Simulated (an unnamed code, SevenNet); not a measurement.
# Equilibrium lattice constant a of SiO2 (P4₁2₁2, No. 92) at several levels of theory

No measured value is used here.

| level (code) | value (Å) |
|---|---|
| SevenNet-0 (SevenNet) | 5.091 |
| LDA (unnamed code) | ___ |
| PBE (unnamed code) | 5.085 |
| PBEsol (unnamed code) | 5.031 |
| PBE-D3(BJ) (unnamed code) | 4.941 |
| PBE-D4 (unnamed code) | ___ |
| r²SCAN (unnamed code) | 4.982 |
| r²SCAN-D4 (unnamed code) | 4.920 |
| r²SCAN+rVV10 (unnamed code) | 4.896 |
| HSE06 (unnamed code) | ___ |

Question: Fill in the missing entries.

Answer: 
- LDA (unnamed code), value (Å): 4.944
- PBE-D4 (unnamed code), value (Å): 4.931
- HSE06 (unnamed code), value (Å): 5.064

Cutoffs and k meshes differ between the levels. The unnamed code's density-functional and Hartree–Fock values are scalar-relativistic unless marked +SOC, with PAW data made under PBE.

Machine-learned potentials (SevenNet-0) are trained on DFT data, which may include these solids.
